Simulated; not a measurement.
Functionals compared on the (101) surface of NbAs in its 1x1 cell (cut with top plane As, bottom plane As), outermost plane spacing 0.56 Å in the ideal cut, in the program (plane waves, PAW). The structure was relaxed with PBE; the other rows are single points on it, each with its references at the same level. Cutoff 420 eV (500 eV for r2SCAN). The surface energy is the mean of two unlike faces.

Slab: 16 atoms, As8Nb8, 12.5 Å thick at the start; k 11x6x1, smearing 0.1 eV, dipole-corrected; all atoms relaxed; held to the part of the start's symmetry that mesh and held atoms allow; no spin, no spin-orbit, no U. These notes are the PBE run's.

```
functional  surface energy (J/m²)  work function of the top face (eV)         rough cost of the single point
----------  ---------------------  ----------------------------------  -------------------------------------
PBE                          2.07                                4.38                                      –
LDA                          2.50                                4.66                 roughly 6 core-minutes
PBEsol                       2.37                                4.46          around 5 core-minutes (rough)
RPBE                         1.87                                4.25  about 7 core-minutes (a rough figure)
r2SCAN                       2.23                                4.45         around 13 core-minutes (rough)
```

The program is a code for electronic structure.
